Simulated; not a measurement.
Structures of equal composition on the (100) surface of rock-salt TaC: Zr on all Ta sites of the second plane; Zr on all Ta sites of the top plane. The slabs share one bottom face, and each structure is named by its start. These are constructed structures in small cells; real faces may alloy, dewet or reconstruct in larger ones, and not all known structures of the face are among them. Slabs of about 11 Å with all that they carry, Fermi-Dirac smearing of 0.1 eV. Bottom of the slabs: a bare face, its two planes held. Relaxed from the named starts with such symmetry as they have, on meshes of like density; energies extrapolated to zero smearing; no spin-orbit coupling, no U. Spin-polarised runs, if any, are marked in brackets, and their order is one that fits the cell; the others ran without spin.

Host crystal: rock-salt TaC, a metal or without a clear band gap (PBE).

Level of theory: r2SCAN, at the PBE geometry (plane waves to 500 eV, PAW).

### Question
Put the candidates in order of energy per 1x1 cell, lowest first, for r2SCAN, at the PBE geometry.

### Answer
Zr on all Ta sites of the second plane (0.000 eV), Zr on all Ta sites of the top plane (0.024 eV)
